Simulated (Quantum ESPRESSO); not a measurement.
## Input and output of a self-consistent single point for Te₃W₂Se (P3m1, 12 atoms in the cell) (Quantum ESPRESSO)

Method of the run: PBEsol, GBRV 1.5 ultrasoft (PBESOL) pseudopotentials (plane waves; Quantum ESPRESSO).

This input was run:

```fortran
&control
 calculation = 'scf'
 prefix = 'scf'
 outdir = './tmp/'
 pseudo_dir = './'
 tprnfor = .true.
 tstress = .true.
/
&system
 ibrav = 4
 A = 3.4749671736
 C = 39.4204240000
 nat = 12
 ntyp = 3
 ecutwfc = 40
 ecutrho = 320
 occupations = 'smearing'
 smearing = 'gaussian'
 degauss = 0.0036749
/
&electrons
 conv_thr = 1e-10
/
ATOMIC_SPECIES
Te   127.6000  te_pbesol_v1.uspp.F.UPF
W    183.8400  w_pbesol_v1.2.uspp.F.UPF
Se    78.9710  se_pbesol_v1.uspp.F.UPF
ATOMIC_POSITIONS angstrom
Te    0.0000000000    2.0062732331   27.7504016790
Te    1.7374835868    1.0031366165    1.8724701400
Te    1.7374835868    1.0031366165   16.6843002538
Te    1.7374835868    1.0031366165    5.5326565084
Te    1.7374835868    1.0031366165   20.3440924179
Te    0.0000000000    2.0062732331   24.0902153106
W     0.0000000000    2.0062732331    3.7023662221
W     0.0000000000    2.0062732331   18.5134079274
W     1.7374835868    1.0031366165   11.1086754832
W     1.7374835868    1.0031366165   25.9208998012
Se    0.0000000000    2.0062732331   12.7213650290
Se    0.0000000000    2.0062732331    9.4959859374
K_POINTS automatic
6 6 1  0 0 0
```

Output, abridged:

```
     G-vector sticks info
     --------------------
     sticks:   dense  smooth     PW     G-vecs:    dense   smooth      PW
     Sum         955     475    151               269303    94949   15939

     bravais-lattice index     =            4
     lattice parameter (alat)  =       6.5667  a.u.
     unit-cell volume          =    2781.9539 (a.u.)^3
     number of atoms/cell      =           12
     number of atomic types    =            3
     number of electrons       =       104.00
     number of Kohn-Sham states=           62
     kinetic-energy cutoff     =      40.0000  Ry
     charge density cutoff     =     320.0000  Ry
     scf convergence threshold =      1.0E-10
     mixing beta               =       0.7000
     number of iterations used =            8  plain     mixing
     Exchange-correlation= SLA  PW   PSX  PSC
                           (   1   4  10   8   0   0   0)

     crystal axes: (cart. coord. in units of alat)
               a(1) = (   1.000000   0.000000   0.000000 )
               a(2) = (  -0.500000   0.866025   0.000000 )
               a(3) = (   0.000000   0.000000  11.344114 )

     reciprocal axes: (cart. coord. in units 2 pi/alat)
               b(1) = (  1.000000  0.577350 -0.000000 )
               b(2) = (  0.000000  1.154701  0.000000 )
               b(3) = (  0.000000 -0.000000  0.088151 )

     ./te_pbesol_v1.uspp.F.UPF
     Pseudo is Ultrasoft + core correction, Zval =  6.0
     Using radial grid of  891 points,  5 beta functions with:
     Q(r) pseudized with  6 coefficients,  rinner =    1.800   1.800   1.800
                                                       1.800   1.800

     ./w_pbesol_v1.2.uspp.F.UPF
     Pseudo is Ultrasoft + core correction, Zval = 14.0
     Using radial grid of  923 points,  8 beta functions with:
     Q(r) pseudized with  6 coefficients,  rinner =    1.350   1.350   1.350
   [... lines left out ...]
         9        W      tau(   9) = (   0.5000000   0.2886751   3.1967713  )
        10        W      tau(  10) = (   0.5000000   0.2886751   7.4593222  )
        11        Se     tau(  11) = (   0.0000000   0.5773503   3.6608591  )
        12        Se     tau(  12) = (   0.0000000   0.5773503   2.7326836  )

     number of k points=     7  Gaussian smearing, width (Ry)=  0.0037
                       cart. coord. in units 2pi/alat
        k(    1) = (   0.0000000   0.0000000   0.0000000), wk =   0.0555556
        k(    2) = (   0.0000000   0.1924501   0.0000000), wk =   0.3333333
        k(    3) = (   0.0000000   0.3849002   0.0000000), wk =   0.3333333
        k(    4) = (   0.0000000  -0.5773503   0.0000000), wk =   0.1666667
        k(    5) = (   0.1666667   0.2886751   0.0000000), wk =   0.3333333
        k(    6) = (   0.1666667   0.4811252   0.0000000), wk =   0.6666667
        k(    7) = (   0.3333333   0.5773503   0.0000000), wk =   0.1111111

     Dense  grid:   269303 G-vectors     FFT dimensions: (  40,  40, 432)

     Smooth grid:    94949 G-vectors     FFT dimensions: (  27,  27, 300)

     Initial potential from superposition of free atoms

     starting charge     103.5974, renormalised to     104.0000

     negative rho (up, down):  2.483E-01 0.000E+00
     Self-consistent Calculation

     iteration #  1     ecut=    40.00 Ry     beta= 0.70
     Davidson diagonalization with overlap
     ethr =  1.00E-02,  avg # of iterations =  2.0

     Threshold (ethr) on eigenvalues was too large:
     Diagonalizing with lowered threshold

     Davidson diagonalization with overlap
     ethr =  5.48E-04,  avg # of iterations =  1.6

     negative rho (up, down):  2.569E-01 0.000E+00

     total energy              =    -881.17886301 Ry
     estimated scf accuracy    <       0.60858175 Ry

     iteration #  2     ecut=    40.00 Ry     beta= 0.70
     Davidson diagonalization with overlap
     ethr =  5.85E-04,  avg # of iterations = 11.3

     negative rho (up, down):  2.569E-01 0.000E+00

     total energy              =    -878.14869561 Ry
     estimated scf accuracy    <     103.20166970 Ry

     iteration #  3     ecut=    40.00 Ry     beta= 0.70
     Davidson diagonalization with overlap
     ethr =  5.85E-04,  avg # of iterations = 13.0

     negative rho (up, down):  2.568E-01 0.000E+00

     total energy              =    -875.92917655 Ry
     estimated scf accuracy    <     584.56925693 Ry

   [... 30 blocks of this kind left out ...]

     iteration # 34     ecut=    40.00 Ry     beta= 0.70
     Davidson diagonalization with overlap
     ethr =  4.30E-13,  avg # of iterations =  4.0

     negative rho (up, down):  2.602E-01 0.000E+00

     total energy              =    -881.50708085 Ry
     estimated scf accuracy    <          2.8E-10 Ry

     iteration # 35     ecut=    40.00 Ry     beta= 0.70
     Davidson diagonalization with overlap
     ethr =  2.74E-13,  avg # of iterations =  2.4

     negative rho (up, down):  2.602E-01 0.000E+00
     End of self-consistent calculation

          k = 0.0000 0.0000 0.0000 ( 12005 PWs)   bands (ev):

   -68.9675 -68.0881 -68.0870 -68.0854 -33.1040 -33.1040 -33.0981 -32.3380
   -32.3370 -32.3354 -32.2266 -32.2266 -32.2258 -32.2258 -32.2235 -32.2235
    -9.1393  -7.8074  -7.5455  -7.4994  -7.4738  -6.4184  -6.3471  -6.2913
    -0.5537  -0.2624  -0.0214   0.1435   2.5488   2.5488   2.9772   3.3058
     3.6463   3.6463   3.7940   4.0876   4.0876   4.0904   4.0904   4.0938
     4.0938   4.2131   4.9382   5.0305   5.0305   5.0394   5.0394   5.0397
     5.0397   5.1546   5.4640   5.5777   7.7952   7.7952   8.0919   8.0919
     9.0924   9.0924   9.1151   9.1152   9.1200   9.1200

          k = 0.0000 0.1925 0.0000 ( 11935 PWs)   bands (ev):

   -68.9663 -68.0869 -68.0859 -68.0842 -33.1357 -33.1115 -33.0921 -32.3319
   -32.3309 -32.3292 -32.2577 -32.2570 -32.2547 -32.2340 -32.2333 -32.2310
    -8.8182  -7.6656  -7.1203  -7.0746  -7.0488  -6.1288  -6.0627  -6.0112
    -0.1347   0.2129   0.4541   0.6184   1.6272   2.4591   2.8395   2.8619
     3.0576   3.0709   3.0743   3.1201   3.1575   3.3619   4.0981   4.4296
     4.4387   4.4397   4.4897   4.5014   4.5050   4.5840   4.7185   4.8444
     4.9460   5.0755   5.1316   5.2923   7.4324   7.4524   7.6867   7.7839
     7.8807   7.9809   8.2475   8.2855   8.3631   8.3659

   [... 5 blocks of this kind left out ...]

     the Fermi energy is     6.0372 ev

!    total energy              =    -881.50708085 Ry
     estimated scf accuracy    <          9.7E-11 Ry
     smearing contrib. (-TS)   =      -0.00000001 Ry
     internal energy E=F+TS    =    -881.50708085 Ry

     The total energy is F=E-TS. E is the sum of the following terms:
     one-electron contribution =   -3566.72429329 Ry
     hartree contribution      =    1805.59091909 Ry
     xc contribution           =    -309.23133576 Ry
     ewald contribution        =    1188.85762911 Ry

     convergence has been achieved in  35 iterations

     negative rho (up, down):  2.602E-01 0.000E+00

     Forces acting on atoms (cartesian axes, Ry/au):

     atom    1 type  1   force =     0.00000000    0.00000000    0.00007121
     atom    2 type  1   force =     0.00000000    0.00000000    0.00002715
     atom    3 type  1   force =     0.00000000    0.00000000   -0.00243408
     atom    4 type  1   force =     0.00000000   -0.00000000    0.00195449
     atom    5 type  1   force =     0.00000000   -0.00000000    0.00306154
     atom    6 type  1   force =     0.00000000   -0.00000000   -0.00304465
     atom    7 type  2   force =     0.00000000    0.00000000    0.00003167
     atom    8 type  2   force =     0.00000000    0.00000000   -0.00000257
     atom    9 type  2   force =     0.00000000    0.00000000   -0.00000557
     atom   10 type  2   force =     0.00000000   -0.00000000    0.00035149
     atom   11 type  3   force =     0.00000000   -0.00000000   -0.00447202
     atom   12 type  3   force =     0.00000000   -0.00000000    0.00446132

     Total force =     0.008272     Total SCF correction =     0.000045

     negative rho (up, down):  2.602E-01 0.000E+00
          total   stress  (Ry/bohr**3)                   (kbar)     P=      -14.35
  -0.00011163   0.00000000   0.00000000          -16.42        0.00        0.00
   0.00000000  -0.00011163  -0.00000000            0.00      -16.42       -0.00
   0.00000000  -0.00000000  -0.00006941            0.00       -0.00      -10.21

   JOB DONE.
```

The run converged in 35 iterations. The cell holds a slab of four layers, three of WTe₂ and one of WSe₂, with vacuum along c. The printed stress and pressure are averaged over the whole cell, vacuum included, so they aren't those of a bulk crystal.

The starting cell comes from a database of computed structures (which also holds hypothetical and non-ambient phases and stackings), without a prior relaxation at this level. Its lattice was rescaled by a random factor within 2.5 % of one.

Cost on one core of a shared machine: roughly 20 min.
